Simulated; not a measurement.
Au: energy against strain

Au (fcc, Fm-3m, 16.579 Å³/atom and stress up to 0.01 GPa in the relaxed cell) under an equal strain ε in the (111) plane with the normal axis free, as in a coherent film. LDA in a plane-wave DFT program (PAW, default set), 420 eV, 28×28×28 Γ-centred mesh, Fermi-Dirac smearing 0.10 eV.

Here s stands for strain and y for E less E0.

| strain (%) | E less E0 (meV/atom) |
|---|---|
| -2.50 | ? |
| -1.25 | 3.56 |
| -0.83 | 1.56 |
| -0.42 | 0.39 |
| 0.00 | 0.00 |
| 0.42 | 0.38 |
| 0.83 | 1.42 |
| 1.25 | 3.07 |

Task: Fit y against s with a parabola, and predict the withheld value at s = -2.50.

Result: Least squares gives y = 0.014 - 0.1509·s + 2.1171·s². Residuals (row less fit): 0.049, -0.038, -0.061, -0.014, 0.056, 0.073, -0.063; standard error 0.071 (degrees of freedom: 4). The quadratic coefficient over the volume, 2.1171 meV × 10⁴ × 0.1602 / 16.579 Å³, is the biaxial elastic modulus of this plane = about 200 GPa. At the withheld row, y = 0.014 - 0.1509 × (-2.50) + 2.1171 × (-2.50)² = 13.623 meV/atom. The calculation gives 14.20 meV/atom, 0.577 meV/atom above the prediction (4.1 % of the range of y in the table). The row lies outside the fitted rows, so this is an extrapolation. From the scatter of the fitted rows alone, a prediction at this place has a standard error of 0.272 meV/atom, so the miss is 2.1 times that.

A polynomial of degree 3 through the 12 other runs of the series gives 14.80 there, so a smooth further term doesn't account for the miss; in a metal it can be noise of the mesh. In a metal these values are sensitive to mesh and smearing; energies are taken to zero smearing, stresses follow the free energy. Spin-orbit coupling is left out, which can shift these values for the heavy elements here. Rows are the converged runs of the series near zero and its far end; series whose fitted rows scatter by over a few per cent of the range, as at a crossing or softening among them, aren't shown in this form, nor equations of state whose B0' disagrees with the runs' pressures. Most that stay on the fit to the last digits aren't either.
